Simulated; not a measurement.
A user runs the unnamed code on FePt (P4/mmm, 2 atoms in the cell) and asks whether the run is sound. The aim is a self-consistent single point with DFT, revPBE, plane waves, PAW files made with PBE.

Cell that was meant: a = 2.7719 Å, b = 2.7719 Å, c = 3.7975 Å, α = 90.00°, β = 90.00°, γ = 90.00°.

Part of the input:

Unnamed-code input:
```yaml
  spin_polarized: true
scf:
  occupations: { method: methfessel_paxton, width: 0.136 }
  convergence: { dr2_threshold: 1.0e+00 eV }
output:
  forces: true
  eigenvalues: true
```

The program printed (abridged):

```
   [... lines left out ...]
PAW frozen core: Pt, regenerated for the run's functional, and the local potential with it
Initial density: superposition of atomic densities (chi_scale 0.1, normalization cell)
Starting moments: Σ|m| = 5 μB on 2 of 2 sites
Initial wavefunctions: pseudopotential atomic-orbital guess
Eigensolver: davidson
Functional: x = revpbe(κ = 1.245, μ = 0.2195149727645171), c = pbe(β = 0.06672455060314922)
SCF iter   1: F=—  HF=-17018.909210 eV  |F-HF|=—  |Δ(HF+E_count)|=         —  Δρ=6.28e-2 (↑6.28e-2 ↓4.11e-2)  dr2=1.79e0  dr2_m=3.93e-1  M=3.553 μB ∫|m|=3.616 μB  β_m=0.30  ethr=3.10e-3  ⟨swp⟩=4.4  Hψ=24466  notcnv=0
Mixer restart at iter 1: flushing history
all-band conjugate gradients solve this SCF's bands
preconditioner: auto → none
   [... lines left out ...]
Mixer restart at iter 7: flushing history
iteration 7: the input's own smearing fills from here on; a Gaussian of 0.136 eV has filled iterations ahead of it
SCF iter   8: F=-17018.975203 eV  HF=-17018.976294 eV  |F-HF|=1.09e-3  |Δ(HF+E_count)|=   1.25e-4  S|Δr|=    0.00e0  Δρ=1.08e-3 (↑5.58e-4 ↓1.08e-3)  dr2=1.16e-3  dr2_m=3.16e-5  M=3.397 μB ∫|m|=3.599 μB  ethr=1.80e-7  ⟨swp⟩=5.7  Hψ=31371  notcnv=0
SCF 1 converged in 8 iterations: F = -17018.975203 eV  dr2 = 1.16e-3
solved again in the potential of the output density, not every published eigenvalue holds within its bar …
Stability not checked (fill_not_monotonic)
Magnetization: 3.3973 μB (18.6986 up, 15.3014 down)
Absolute magnetization: 3.5999 μB (∫|ρ↑−ρ↓|, with the PAW one-centre terms)
Spin contamination: 0.1210 ħ² per cell (⟨S²⟩ above its minimum at these occupations)
   [... lines left out ...]
Free energy (F): -17018.975203 eV
Fermi energy:    19.237241 eV
   [... lines left out ...]
  atom   2  Pt     0.00000000     0.00000000     0.00000000
--- Stress (GPa, compression-positive) ---
       -3.887437       0.000000       0.000000
        0.000000      -3.887437       0.000000
        0.000000       0.000000      -3.636571
  P = ⅓ Tr σ = -3.8038 GPa (-38.038 kbar)
  The stress holds the Pulay correction. Without it, at fixed plane waves, as pw.x and ABINIT print it: P = -3.9426 GPa
```

Problem. Is this run sound? If not, what is wrong?

Solution. The results are close to the sound ones and would serve for rough work. The doubtful point is a convergence threshold that is too loose. A loop that stops early leaves an energy error of second order in the density error, but errors of first order in forces and stress. The run converged in 8 iterations without an error; against the sound input the free energy hardly moves (within 1 meV/atom), the pressure goes from -3.92 to -3.80 GPa and the size of the net moment stays at 1.70 μB/atom. The printed stress already includes the unnamed code's estimate of the error left by incomplete SCF convergence, up to 1.5 GPa in a component here, so the small change in pressure does not show how large the uncorrected error is.

An input that runs soundly differs in these lines (not the only fix; some lines may just follow from the change or write a value another way):
```diff
-  convergence: { dr2_threshold: 1.0e+00 eV }
```

With that input, the run converged in 12 iterations: free energy E − TS (on the zero of these files) -17018.9762 eV; Fermi level (on the code's own zero) 19.23 eV; pressure -3.92 GPa; size of the cell's spin moment 3.39 μB (DFT, revPBE, plane waves, PAW files made with PBE).

On the sound input: the starting cell comes from a database of computed structures (which also holds hypothetical and non-ambient phases and stackings), without a prior relaxation at this level. Its lattice was rescaled by a random factor within 2.5 % of one. The magnetic order is the one reached from the typed start; others were not searched systematically. With a pressure of about -4 GPa the cell is away from its equilibrium volume at this level. The unnamed code's pressure includes its estimate of the finite-basis (Pulay) stress.
